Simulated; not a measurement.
Consider this model of amorphous Ti20O38. The frame is taken from the quench, at a set temperature of 300 K (mean kinetic temperature of the stretch 315 K), run with the CHGNet potential and a short-range wall. O atoms were pushed apart under 1.9 Å during the dynamics, to hinder bonds among them. The volume is set by the preparation, not predicted. It is a model cell: composition and starting density were chosen by hand, and all elements were melted together. Formal charges leave 4 electrons over. Levels lie close to the Fermi energy in this frame, and no moments were tried. The stretch lasted under a few ps.

```yaml
crystal:
  lattice:
    - [9.28323, 0.00000, 0.00000]
    - [0.00000, 9.28323, 0.00000]
    - [0.00000, 0.00000, 9.28323]
  atoms:
    - { symbol: Ti, position: [0.28314, 0.19746, 0.44387] }
    - { symbol: Ti, position: [0.45887, 0.87968, 0.80283] }
    - { symbol: Ti, position: [0.41466, 0.54353, 0.29912] }
    - { symbol: Ti, position: [0.14926, 0.82131, 0.93127] }
    - { symbol: Ti, position: [0.96469, 0.85326, 0.60371] }
    - { symbol: Ti, position: [0.15957, 0.43008, 0.01306] }
    - { symbol: Ti, position: [0.52611, 0.83198, 0.09922] }
    - { symbol: Ti, position: [0.07811, 0.01336, 0.29453] }
    - { symbol: Ti, position: [0.47449, 0.22137, 0.93393] }
    - { symbol: Ti, position: [0.53183, 0.50938, 0.73031] }
    - { symbol: Ti, position: [0.60565, 0.91595, 0.48006] }
    - { symbol: Ti, position: [0.78906, 0.73080, 0.88486] }
    - { symbol: Ti, position: [0.62338, 0.34427, 0.44044] }
    - { symbol: Ti, position: [0.92972, 0.15933, 0.99700] }
    - { symbol: Ti, position: [0.27637, 0.68997, 0.57916] }
    - { symbol: Ti, position: [0.85107, 0.36815, 0.74322] }
    - { symbol: Ti, position: [0.69161, 0.11070, 0.24335] }
    - { symbol: Ti, position: [0.93308, 0.37217, 0.34696] }
    - { symbol: Ti, position: [0.99712, 0.72497, 0.19392] }
    - { symbol: Ti, position: [0.13225, 0.17401, 0.77202] }
    - { symbol: O, position: [0.09517, 0.24119, 0.37818] }
    - { symbol: O, position: [0.04858, 0.35303, 0.81607] }
    - { symbol: O, position: [0.64224, 0.87372, 0.93967] }
    - { symbol: O, position: [0.45419, 0.84733, 0.56998] }
    - { symbol: O, position: [0.07824, 0.04865, 0.92403] }
    - { symbol: O, position: [0.98532, 0.84686, 0.36691] }
    - { symbol: O, position: [0.57661, 0.70090, 0.77478] }
    - { symbol: O, position: [0.07930, 0.69528, 0.58216] }
    - { symbol: O, position: [0.79380, 0.22113, 0.87396] }
    - { symbol: O, position: [0.62456, 0.90500, 0.26312] }
    - { symbol: O, position: [0.61833, 0.12227, 0.43410] }
    - { symbol: O, position: [0.27131, 0.02203, 0.36749] }
    - { symbol: O, position: [0.74941, 0.31062, 0.27769] }
    - { symbol: O, position: [0.35464, 0.51674, 0.62967] }
    - { symbol: O, position: [0.11127, 0.63497, 0.00733] }
    - { symbol: O, position: [0.99567, 0.31755, 0.09727] }
    - { symbol: O, position: [0.99574, 0.55142, 0.30281] }
    - { symbol: O, position: [0.49834, 0.06817, 0.80699] }
    - { symbol: O, position: [0.28052, 0.19362, 0.63546] }
    - { symbol: O, position: [0.35820, 0.86718, 0.99579] }
    - { symbol: O, position: [0.59982, 0.53647, 0.38820] }
    - { symbol: O, position: [0.50227, 0.41150, 0.89814] }
    - { symbol: O, position: [0.12117, 0.88146, 0.13946] }
    - { symbol: O, position: [0.04894, 0.02684, 0.64662] }
    - { symbol: O, position: [0.95084, 0.80650, 0.82329] }
    - { symbol: O, position: [0.63555, 0.37054, 0.64406] }
    - { symbol: O, position: [0.88485, 0.37258, 0.54071] }
    - { symbol: O, position: [0.26950, 0.43642, 0.17086] }
    - { symbol: O, position: [0.49681, 0.64869, 0.13894] }
    - { symbol: O, position: [0.42937, 0.32890, 0.38731] }
    - { symbol: O, position: [0.55889, 0.15010, 0.10641] }
    - { symbol: O, position: [0.27235, 0.23824, 0.95285] }
    - { symbol: O, position: [0.26174, 0.81677, 0.75065] }
    - { symbol: O, position: [0.76611, 0.85220, 0.58071] }
    - { symbol: O, position: [0.80437, 0.53944, 0.81589] }
    - { symbol: O, position: [0.87876, 0.06000, 0.17544] }
    - { symbol: O, position: [0.30877, 0.68041, 0.37864] }
    - { symbol: O, position: [0.84117, 0.72175, 0.07580] }
```

These are PBE, scalar-relativistic without spin-orbit coupling (plane waves to 420 eV, PAW) values and carry that method's errors. Sampling: the zone centre alone; Fermi-Dirac width 0.02 eV; no spin polarisation. One k-point is coarse where levels lie close to the Fermi energy, as here: forces can move by some tenths of an eV/Å on a denser mesh.

Task: What static pressure (without the ions' kinetic part) does the frame have on this sampling and cutoff?

Result: -1.75 GPa

Task: List the forces that the calculation returns.

Result: 
```tsv
atom	Fx	Fy	Fz
Ti1	-0.69	0.90	-0.25
Ti2	0.46	-0.73	-0.43
Ti3	0.58	-0.64	-1.78
Ti4	0.07	0.53	0.98
Ti5	0.16	0.83	-0.20
Ti6	-0.04	-1.34	2.11
Ti7	0.66	-0.15	0.38
Ti8	-0.41	-1.21	-0.58
Ti9	-1.26	-0.94	0.91
Ti10	-0.94	0.79	1.00
Ti11	1.33	0.22	-1.27
Ti12	-1.76	-0.77	0.90
Ti13	0.07	0.88	0.21
Ti14	-0.14	0.38	2.30
Ti15	-0.41	0.95	0.01
Ti16	-0.34	0.02	-0.57
Ti17	-0.37	-0.61	-0.99
Ti18	1.95	0.72	-0.50
Ti19	0.21	-0.39	0.02
Ti20	1.88	-0.70	-0.91
O21	-0.19	-0.83	-0.39
O22	-0.02	-0.29	-0.38
O23	-0.17	0.05	0.92
O24	-0.46	0.06	0.55
O25	-0.30	-0.38	-0.26
O26	0.05	1.00	0.89
O27	-0.20	-1.13	-0.34
O28	0.82	-0.62	-0.03
O29	-0.49	0.21	-0.92
O30	-0.31	-0.12	1.21
O31	-0.08	-0.48	1.46
O32	-0.27	-0.23	-0.38
O33	0.62	0.11	0.25
O34	0.49	0.61	0.73
O35	0.58	-0.46	-0.08
O36	0.77	0.71	-0.20
O37	-0.64	-0.67	0.00
O38	-0.23	0.89	-0.33
O39	-0.23	0.17	0.56
O40	-0.12	0.10	-1.08
O41	-0.78	-0.39	0.40
O42	0.19	0.57	-0.43
O43	-0.28	0.47	-0.12
O44	-0.65	-0.08	-0.55
O45	1.15	0.84	-1.07
O46	0.44	-0.71	-0.20
O47	-0.20	-0.25	-0.28
O48	0.30	0.79	-0.50
O49	-0.24	-0.44	0.58
O50	-0.43	0.31	-0.36
O51	-0.43	0.26	-0.67
O52	0.75	0.68	-1.03
O53	0.26	-0.09	1.12
O54	-0.60	0.42	-0.36
O55	-0.10	0.15	0.21
O56	0.49	0.43	-0.35
O57	-0.06	-0.20	0.18
O58	-0.47	-0.19	-0.07
```
(forces in eV/Å)
